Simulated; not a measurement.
A one-dimensional C body, 8 atoms a period, stretched and compressed along its axis from its relaxed period of 2.591 Å, atoms relaxed at each length.

```yaml
crystal:
  lattice:
    - [14.00000, 0.00000, 0.00000]
    - [0.00000, 14.00000, 0.00000]
    - [0.00000, 0.00000, 2.59142]
  atoms:
    - { symbol: C, position: [0.60029, 0.50107, 0.00000] }
    - { symbol: C, position: [0.55107, 0.58635, 0.00000] }
    - { symbol: C, position: [0.49893, 0.60029, 0.50000] }
    - { symbol: C, position: [0.41365, 0.55107, 0.50000] }
    - { symbol: C, position: [0.39971, 0.49893, 0.00000] }
    - { symbol: C, position: [0.44893, 0.41365, 0.00000] }
    - { symbol: C, position: [0.50107, 0.39971, 0.50000] }
    - { symbol: C, position: [0.58635, 0.44893, 0.50000] }
```

The numbers are results of PBE (plane waves to 420 eV, PAW), not measurements. Mesh 1×1×122. No spin polarisation. Periodic along z alone, with about 11 Å of vacuum beside it. A hypothetical model. Symmetry and one short period hold its shape; lower forms weren't sought. Buckling under compression is shut out by symmetry and the short period. Energies are free energies at a Fermi–Dirac width of 0.02 eV, from the unstrained cell.

```
strain (%)  energy (meV a period)  axial force (nN)  PBE gap (eV)
----------  ---------------------  ----------------  ------------
-3.0                          +44             +1.26          0.00
-1.5                          +20             -1.59          0.00
0.0                             0              0.00          0.07
+1.5                          +35             +2.92          0.23
+3.0                         +140             +5.74          0.39
```

Positive forces are tension. Between -1.5 and +1.5 % the force rises by 150 nN per unit strain on average. This is no local stiffness, since the gap closes within that range and the force changes less on the compressed side. At -3.0 % the force has changed sign: the compressed, metallic body pulls inward and would shorten further, so the curve isn't a single well about the relaxed period.
